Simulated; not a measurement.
This concerns the surface energy of the Pt(111) slab, the mean of its two faces. Reaction: 9 Pt (fcc) → cell A.

Cell A: a slab of Pt (fcc, Fm-3m) cut along (111), 9 atoms, hexagonal cell of 2.81 Å (6.8 Å²), symmetry P-3m1, 18.3 Å thick under 16 Å of vacuum, in-plane vectors held at the crystal's; planes from bottom to top: Pt × 9; all atoms within 0.5 Å of the crystal's sites, so no reconstruction; spin state with PBE: run without spin, k-point mesh 19×19×1.
```yaml
crystal:
  lattice:
    - [2.80863, 0.00000, 0.00000]
    - [1.40432, 2.43235, 0.00000]
    - [0.00000, 0.00000, 34.34590]
  atoms:
    - { symbol: Pt, position: [0.33333, 0.33333, 0.23305] }
    - { symbol: Pt, position: [0.66667, 0.66667, 0.30028] }
    - { symbol: Pt, position: [0.00000, 0.00000, 0.36667] }
    - { symbol: Pt, position: [0.33333, 0.33333, 0.43322] }
    - { symbol: Pt, position: [0.66667, 0.66667, 0.50000] }
    - { symbol: Pt, position: [0.00000, 0.00000, 0.56678] }
    - { symbol: Pt, position: [0.33333, 0.33333, 0.63333] }
    - { symbol: Pt, position: [0.66667, 0.66667, 0.69972] }
    - { symbol: Pt, position: [0.00000, 0.00000, 0.76695] }
```

Reference: Pt (fcc, Fm-3m), 1 atom in the cell, a perfect crystal on lattice vectors that match the other cells', k-point mesh 19×19×20 on the run's own vectors.

All numbers come from an electronic-structure code, plane waves with PAW, the program's default PAW set, cutoff 420 eV, 500 eV for r2SCAN. The structures are at rest with PBE, within the held lattices; other levels are single points on them. Neutral cells; Fermi-Dirac smearing of at most 0.10 eV in the solids, energies taken to zero width. The lattices are those relaxed with PBE, so at other levels the solids can be strained, which adds to the spread. A dispersion term (D3(BJ), or D4 for r2SCAN) was computed beside these levels and is taken off wherever the name lacks it. Static lattices, no vibrational contributions. No structure search was made; lower ones may exist. Spin-orbit coupling is left out. No correction for cell size.

**Question.** Predict the value from r2SCAN.

**Answer.** 1.75 J/m², for 9 Pt (fcc) → cell A.

**Question.** List the value from PBE+D3(BJ) and r2SCAN+D4, and say how far these two and r2SCAN part.

**Answer.** 
| Level | value (J/m²) | less r2SCAN |
|---|---|---|
| PBE+D3(BJ) | 2.41 | 0.66 |
| r2SCAN+D4 | 2.05 | 0.30 |

These three levels span 0.66 J/m², from r2SCAN (1.75) to PBE+D3(BJ) (2.41).
